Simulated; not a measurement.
A computed series for SnS: pressure series

Start from SnS in the GeS type structure (space group Pnma, No. 62).

```xyz
8
Lattice="11.1550 0.0000 0.0000 0.0000 3.9998 0.0000 0.0000 0.0000 4.2614" Properties=species:S:1:pos:R:3 pbc="T T T"
Sn     6.8983     2.9998     2.6072
Sn     9.8341     0.9999     0.4765
Sn     4.2566     0.9999     1.6542
Sn     1.3208     2.9998     3.7849
S      3.9363     2.9998     4.1560
S      1.6412     0.9999     2.0253
S      7.2187     0.9999     0.1054
S      9.5137     2.9998     2.2361
```

Cell and atoms are relaxed at each pressure.

Method: Kohn–Sham DFT with the PBE-D3(BJ) functional, run with PAW and 420 eV plane waves, no spin-orbit coupling.

Two rows of this table had their results exchanged by mistake.

```
pressure           volume per atom (Å³)  shortest distance (Å)  band gap
-----------------  --------------------  ---------------------  --------
pressure −2 GPa                   28.84                  2.658   1.39 eV
pressure −1 GPa                   24.53                  2.650   0.81 eV
pressure 2.1 GPa                  20.32                  2.571      zero
pressure 4.5 GPa                  21.66                  2.604   0.13 eV
pressure 9 GPa                    22.62                  2.624   0.45 eV
pressure 15 GPa                   19.12                  2.545      zero
pressure 22.5 GPa                 18.05                  2.516      zero
pressure 30 GPa                   17.22                  2.489      zero
```

Q: Which two?

A: The rows for pressure 2.1 GPa and pressure 9 GPa: the volume has to fall steadily with pressure, so 22.62 Å³ belongs to pressure 2.1 GPa and 20.32 Å³ to pressure 9 GPa.

A case with no gap was solved on a k-mesh chosen for an insulator, which is coarse for it. Load acts through the strain it causes; cell and atoms are relaxed under it. Whether these cells are dynamically stable was not tested. Competing high-pressure phases were not computed. The final runs are not spin-polarised. Along this pressure series the structure jumps between pressure 9 GPa and pressure 15 GPa; cells beyond that are another form of it. The program warned that a D3 coordination switch lies within reach, so dispersion energies are less smooth here. The zero or small gap of SnS under pressure 4.5 GPa, SnS under pressure 9 GPa, SnS under pressure 15 GPa and SnS under pressure 22.5 GPa can change with the level of theory.
